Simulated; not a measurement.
Given:

```
BP
1.0
    0.07176     2.32939     2.22663
    2.32939     0.07176     2.22663
    2.40115     2.40115     0.00000
B P
1 1
Direct
  0.00249   0.00249   0.99751
  0.24751   0.24751   0.25249
```

Calculation: r2SCAN with spin-orbit coupling, rigid bands (plane waves, PAW). Condition of this run: uniaxial stress along [110] of -20 GPa (compression positive) (the target of the relaxation). Geometry: cell and atoms relaxed with PBEsol, then loaded as said.

Question: Predict the electron conductivity mass (n e² τ/σ) at 300 K, from the diagonal elements of σ along the Cartesian axes.

Answer: 0.25 (x), 0.25 (y), 2.3 (z) mₑ. The equal x and y values don't mean an isotropic xy plane: σ has a large xy element, and electrons are much lighter along [110] than along [1-10].

Question: What conductivity effective mass do dilute holes have at 300 K?

Answer: 0.26 (x), 0.26 (y), 0.40 (z) mₑ, again from the diagonal elements of σ; holes too are lighter along [110] than along [1-10].

Question: And the band gap?

Answer: 0.49 eV at this level; semilocal functionals usually fall short of the measured gap.

Rigid bands, one relaxation time for all states, no polarons. Geometry: cell and atoms relaxed with PBEsol.
